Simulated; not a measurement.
System: MoS2 (P6₃/mmc, No. 194, 6 atoms in the cell; start mp-1018809; a stacking with Mo above Mo in neighbouring layers, as in 2H-NbS2, not Mo above S as in natural 2H-MoS2, which has the same space group). Method: HSE06 (PAW).

Run with plane-wave cutoff 500 eV, 12×12×2 k mesh (along the axes of the cell as run), gaussian smearing 0.02 eV, no spin polarisation, scalar-relativistic PAW data made under PBE.

Cell (relaxed with r²SCAN):

```cif
data_Mo2S4
_chemical_formula_sum 'Mo2 S4'
_space_group_name_H-M_alt 'P63/mmc'
_space_group_IT_number 194
_space_group_name_Hall '-P 6c 2c'
_cell_length_a 3.18525
_cell_length_b 3.18525
_cell_length_c 13.20213
_cell_angle_alpha 90.000
_cell_angle_beta 90.000
_cell_angle_gamma 120.000
loop_
_atom_site_label
_atom_site_type_symbol
_atom_site_symmetry_multiplicity
_atom_site_Wyckoff_symbol
_atom_site_fract_x
_atom_site_fract_y
_atom_site_fract_z
_atom_site_occupancy
Mo1 Mo 2 b 0.00000 0.00000 0.25000 1
S1 S 4 f 0.33333 0.66667 0.13242 1
```

Q: Give the computed band gap.

A: 
* **band gap**: 1.59 eV (on the SCF k mesh)

Note: cell and atoms aren't relaxed at this level (largest force component 0.36 eV/Å, pressure -3.3 GPa); the cell has widely spaced layers and the level no dispersion term, so their spacing and the moduli can rest on weak binding.

Spin–orbit coupling is not included.

Computed values are for the static lattice.

A start named mp-… is a Materials Project structure, which need not be a measured phase.
